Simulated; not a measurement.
HgF2: stress against strain

HgF2 (fluorite, Fm-3m, 14.160 Å³/atom and stress up to 0.01 GPa in the relaxed cell) under an equal strain ε in the (111) plane with the normal axis free, as in a coherent film. PBEsol in a plane-wave DFT program (PAW, default set), 420 eV, 10×10×10 Γ-centred mesh, Fermi-Dirac smearing 0.05 eV; ions are relaxed, or left where forces stay under 0.02 eV/Å, within the symmetry of each cell. Stress is positive for a compressed cell.

Here s stands for strain and y for stress xx.

| strain (%) | stress xx (GPa) |
|---|---|
| -2.50 | ? |
| -1.25 | 0.56 |
| -0.83 | 0.35 |
| -0.42 | 0.17 |
| 0.00 | 0.01 |
| 0.42 | -0.14 |
| 0.83 | -0.25 |
| 1.25 | -0.33 |

The 7 complete rows are fitted with a straight line, y against s. Means: s 0, y 0.053. About the means, the sum of products is -1.7407 and the sum of squares of s is 4.8556; the slope is their ratio. Least squares gives y = 0.053 - 0.3585·s. Residuals (row less fit): 0.059, -0.001, -0.034, -0.043, -0.042, -0.005, 0.065; standard error 0.050 (degrees of freedom: 5). The slope gives the biaxial elastic modulus of this plane = 36 ± 2 GPa (± standard error of the fit, which holds the terms cut off).

### Question
Estimate the missing y (s = -2.50); what did the run itself give?

### Answer
y = 0.053 - 0.3585 × (-2.50) = 0.949 GPa. The calculation gives 1.33 GPa, 0.381 GPa above the prediction (23.0 % of the range of y in the table). The row lies outside the fitted rows, so this is an extrapolation. From the scatter of the fitted rows alone, a prediction at this place has a standard error of 0.078 GPa, so the miss is 4.9 times that.

A polynomial of degree 2 through the 12 other runs of the series gives 1.35 there, so most of the miss is curvature that the fit leaves out. The start is a measured cell from the literature; how it stands against other phases or cation orders wasn't checked. Spin-orbit coupling is left out, which can shift these values for the heavy elements here. Rows are the converged runs of the series near zero and its far end, less any whose ions stayed unrelaxed beside relaxed ones; series whose fitted rows scatter by over a few per cent of the range, as at a crossing or softening among them, aren't shown in this form. Most that stay on the fit to the last digits aren't either.
